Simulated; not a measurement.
MgTe in the zinc blende type, held in plane at the (001) lattices named and relaxed along the normal. Left out are in-plane strains over 5 % and unequal in-plane strains.

Levels used, each named beside its values: PBE (plane waves to 420 eV, PAW); PBE with spin-orbit coupling (plane waves to 420 eV, PAW); HSE06 (plane waves to 420 eV, PAW); HSE06 with spin-orbit coupling (plane waves to 420 eV, PAW). Geometries and values that name no level are of the first. Values not marked SOC have no spin–orbit coupling. HSE06 ran on meshes of its own (5×5×3, 4×4×3); its edges and gaps are taken over the mesh and over extra points off it, mostly where PBE has its edges.

```tsv
in-plane lattice of	in-plane strain (%)	strain along the normal (%)
GaSb	-4.420	5.42
MgTe -2 %	-2.000	2.50
CdTe -3 %	-1.390	1.71
MgTe -1 %	-1.000	1.22
CdTe	1.660	withheld
InSb	2.020	-2.78
CdTe +1 %	2.680	-3.70
MgTe +3 %	3.000	-4.17
CdTe +2 %	3.700	-5.19
```

Problem. Fit y = a + b x to the rows shown by least squares, with x the second column and y the third, and predict the withheld row.

Solution. The fit gives a = -0.199 and b = -1.31, with a root-mean-square miss of 0.101 on the rows shown. At x = 1.660 it predicts -2.37; the run gives -2.27, a miss of -0.10.
